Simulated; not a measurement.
The starting structures come from a database of crystals and need not be the phases stable at ambient conditions.

 Where the default PAW files enter, the runs use the earlier of the program's two default sets.

Input:

```
Ag2S
1.0
    4.22178     0.00000     0.00000
    1.57213     3.93090     0.00000
    0.00000     0.00000     7.40480
Ag S
4 2
Direct
  0.88611   0.89597   0.25000
  0.11389   0.10403   0.75000
  0.50000   0.50000   0.00000
  0.50000   0.50000   0.50000
  0.27249   0.28478   0.25000
  0.72751   0.71522   0.75000
```

Space group of this cell: P2_1/m. The cell is taken as given; by PBEsol its mean pressure is -3.1 GPa.

Calculation: PBEsol (plane waves, PAW).

The current runs along the normal of the first two printed vectors; no spin-orbit coupling. Scaled by the factor s: both lengths across the current (ions clamped). Meshes 8×8×4 and 8×8 across the current in all rows.

```
s     mean pressure (GPa)  slowest mid-gap decay constant κ (1/Å)
----  -------------------  --------------------------------------
0.98                 -0.2                                   0.187
1.00                 -3.1                                   0.197
1.02                 -5.4                                       ?
```

**Question.** Take the slope of the slowest mid-gap decay constant κ against ln s from the two given rows, extrapolate to s = 1.02, and say what the run there gives.

**Answer.** Slope = (0.187 − 0.197) / ln 0.98 = 0.495 1/Å. The line gives 0.197 + (0.495) × ln 1.02 = 0.207 1/Å. The run gives 0.205 1/Å, 0.002 1/Å under the line, 18 % of the predicted step.
